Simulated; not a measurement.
Results of r²SCAN (PAW) for CsSnBr3 (Pm-3m, No. 221, 5 atoms in the cell; start mp-27214).

Settings: plane-wave cutoff 560 eV, 6×6×6 k mesh, Fermi–Dirac smearing 0.01 eV, scalar-relativistic PAW data made under PBE.

Cell (relaxed at this level):

```
CELL_PARAMETERS angstrom
      5.82977     0.00000     0.00000
      0.00000     5.82977     0.00000
      0.00000     0.00000     5.82977
ATOMIC_POSITIONS crystal
  Cs 0.00000 0.00000 0.00000
  Sn 0.50000 0.50000 0.50000
  Br 0.50000 0.00000 0.50000
  Br 0.00000 0.50000 0.50000
  Br 0.50000 0.50000 0.00000
```

Problem. Estimate the band gap, direct gap at Γ and bulk modulus B0 that the calculation returns.

Solution. 
* **band gap**: 0.65 eV (on the SCF k mesh)
* **direct gap at Γ**: 5.78 eV
* **bulk modulus B0**: 22.0 GPa

Note: the relaxation could not lower the start's symmetry, so the cell can be a saddle point above a distorted one; the bulk modulus is −V dP/dV from two relaxed cells at ±2 % in volume.

Spin–orbit coupling is not included.

A start named mp-… is a Materials Project structure, which need not be a measured phase.
